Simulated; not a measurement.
**(MgSe)4/(CdSe)16 rock salt (001) superlattice on MgSe (CdSe held in this type, which need not be the stable form)**

A (001) superlattice of 4 layers of MgSe and 16 of CdSe (both in the rock salt type), in-plane lattice that of MgSe; the cell holds Mg4Se20Cd16 (CdSe held in this type, which need not be the stable form).

Computed with PBE (plane waves to 420 eV, PAW). No spin–orbit coupling; PBE gaps are too small against experiment. Its k-point mesh 8×8×1, Fermi–Dirac width 0.01 eV.

* **period**: 58.53 Å
* **in-plane lattice vector**: 3.895 Å
* **strain of bulk CdSe held on this lattice, in plane and along the normal**: -4.00 %, then +3.47 %
* **PBE gap of the superlattice over the mesh and listed points off it**: closed, bands overlapping by 0.6 eV, a closing that PBE's small gaps can cause

```yaml
crystal:
  lattice:
    - [3.89453, 0.00000, 0.00000]
    - [0.00000, 3.89453, 0.00000]
    - [0.00000, 0.00000, 58.53257]
  atoms:
    - { symbol: Mg, position: [0.00000, 0.00000, 0.00002] }
    - { symbol: Se, position: [0.50000, 0.50000, 0.00028] }
    - { symbol: Mg, position: [0.50000, 0.50000, 0.04738] }
    - { symbol: Se, position: [0.00000, 0.00000, 0.04723] }
    - { symbol: Mg, position: [0.00000, 0.00000, 0.09423] }
    - { symbol: Se, position: [0.50000, 0.50000, 0.09438] }
    - { symbol: Mg, position: [0.50000, 0.50000, 0.14160] }
    - { symbol: Se, position: [0.00000, 0.00000, 0.14134] }
    - { symbol: Cd, position: [0.00000, 0.00000, 0.19096] }
    - { symbol: Se, position: [0.50000, 0.50000, 0.19008] }
    - { symbol: Cd, position: [0.50000, 0.50000, 0.24138] }
    - { symbol: Se, position: [0.00000, 0.00000, 0.24126] }
    - { symbol: Cd, position: [0.00000, 0.00000, 0.29200] }
    - { symbol: Se, position: [0.50000, 0.50000, 0.29198] }
    - { symbol: Cd, position: [0.50000, 0.50000, 0.34269] }
    - { symbol: Se, position: [0.00000, 0.00000, 0.34272] }
    - { symbol: Cd, position: [0.00000, 0.00000, 0.39337] }
    - { symbol: Se, position: [0.50000, 0.50000, 0.39343] }
    - { symbol: Cd, position: [0.50000, 0.50000, 0.44408] }
    - { symbol: Se, position: [0.00000, 0.00000, 0.44408] }
    - { symbol: Cd, position: [0.00000, 0.00000, 0.49478] }
    - { symbol: Se, position: [0.50000, 0.50000, 0.49475] }
    - { symbol: Cd, position: [0.50000, 0.50000, 0.54547] }
    - { symbol: Se, position: [0.00000, 0.00000, 0.54545] }
    - { symbol: Cd, position: [0.00000, 0.00000, 0.59614] }
    - { symbol: Se, position: [0.50000, 0.50000, 0.59616] }
    - { symbol: Cd, position: [0.50000, 0.50000, 0.64683] }
    - { symbol: Se, position: [0.00000, 0.00000, 0.64686] }
    - { symbol: Cd, position: [0.00000, 0.00000, 0.69754] }
    - { symbol: Se, position: [0.50000, 0.50000, 0.69753] }
    - { symbol: Cd, position: [0.50000, 0.50000, 0.74824] }
    - { symbol: Se, position: [0.00000, 0.00000, 0.74818] }
    - { symbol: Cd, position: [0.00000, 0.00000, 0.79892] }
    - { symbol: Se, position: [0.50000, 0.50000, 0.79889] }
    - { symbol: Cd, position: [0.50000, 0.50000, 0.84961] }
    - { symbol: Se, position: [0.00000, 0.00000, 0.84963] }
    - { symbol: Cd, position: [0.00000, 0.00000, 0.90023] }
    - { symbol: Se, position: [0.50000, 0.50000, 0.90035] }
    - { symbol: Cd, position: [0.50000, 0.50000, 0.95065] }
    - { symbol: Se, position: [0.00000, 0.00000, 0.95153] }
```
